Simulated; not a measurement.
The parent structure is Ge in the diamond structure (space group Fd-3m, No. 227).

```xyz
2
Lattice="0.0000 2.8808 2.8808 2.8808 0.0000 2.8808 2.8808 2.8808 0.0000" Properties=species:S:1:pos:R:3 pbc="T T T"
Ge     0.0000     0.0000     0.0000
Ge     1.4404     1.4404     1.4404
```

Cartesian axes are those of the cell as printed.

Level of theory: PBE, scalar-relativistic without spin-orbit coupling.

Before the change:

| Quantity | Value |
|---|---|
| Volume per atom | 23.91 Å³ |
| Pressure | 0.0 GPa |

The change: compressive biaxial strain of 1.00 % in the plane normal to [001], as in epitaxy on a mismatched substrate; the out-of-plane cell vector and the atoms relax.

**Question.** Predict the new energy relative to the base.

**Answer.** The energy increases by 1.7 meV/atom.

**Question.** What happens to the volume per atom?

**Answer.** The volume per atom shrinks by 0.31 Å³ to 23.60 Å³.

**Question.** How does this affect the pressure?

**Answer.** The pressure (mean of the normal stresses, compression positive) goes from zero to 0.8 GPa.

No phonon test of stability was made.
